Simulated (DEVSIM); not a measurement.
System: Al/ZrO2/n-GaAs capacitor, at 300 K.

Layer 1 from the left is ZrO2, thickness (nm) 17.0. Layer 2 from the left is GaAs, thickness (nm) 2400, Nd (cm⁻³) 7.4e16.

Metal gate on the left, work function 4.1 eV. Fixed charge at the semiconductor interface 0 cm⁻² (in units of +e); no interface traps.

The device is made up for the run: typed textbook-type constants, with dimensions and the other settings drawn at random. Values at 300 K.

ZrO2: gap (eV) 5.7, affinity (eV) 2.6, permittivity 25. GaAs: gap (eV) 1.424, affinity (eV) 4.07, permittivity 12.9, Nc (cm⁻³) 4.7e17, Nv (cm⁻³) 9e18.

Model (solved in DEVSIM): 1D Poisson equation in equilibrium, Boltzmann statistics, complete ionisation; no quantum confinement or tunnelling. Metal contacts follow the ideal Schottky-Mott rule: no Fermi-level pinning, no interface dipoles.

**Question.** What does the simulation give for the flat-band voltage, the minimum of the low-frequency capacitance, the threshold voltage (band bending 2φF)?

**Answer.** flat-band voltage -0.02 V; minimum of the low-frequency capacitance 0.0745 μF/cm²; threshold voltage (band bending 2φF) -1.41 V.
